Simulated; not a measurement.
# H2O on the 1x1 (10-10) surface of wurtzite GaN (cut with top plane Ga + N), one in a 2x1 cell, started at the site 'top Ga #2'

Computed with PBE with D3(BJ) dispersion (plane waves to 420 eV, PAW).

Model: 35-atom slab, 9.3 Å thick at the start under the adsorbate (thin: gaps and levels are the slab's own), 3x4x1 mesh, Fermi-Dirac 0.01 eV, dipole correction, 16 atoms held, the rest relaxed; no symmetry held; no spin, no spin-orbit, no U. At the end it is bonded to Ga + N. In D3-corrected PBE it is, or lies within 0.03 eV of, the lowest of the starts that converged.

| Quantity | Result |
|---|---|
| energy of the end state, in which the adsorbate came apart, against H2O(g) | -2.33 eV |
| change of the step from the bottom to the top vacuum level, against the clean slab | -0.13 eV |
| energy released by relaxation | 3.58 eV |
| height of the binding atom over the mean of the host atoms within 0.3 Å of the top one | 1.709 Å |
| largest move of a host atom | 0.31 Å |
| note | the adsorbate left its starting site by 2.4 Å |
| cost | roughly 50 core-minutes |

A negative adsorption energy means that the adsorbate is more stable on the surface than in its reference.
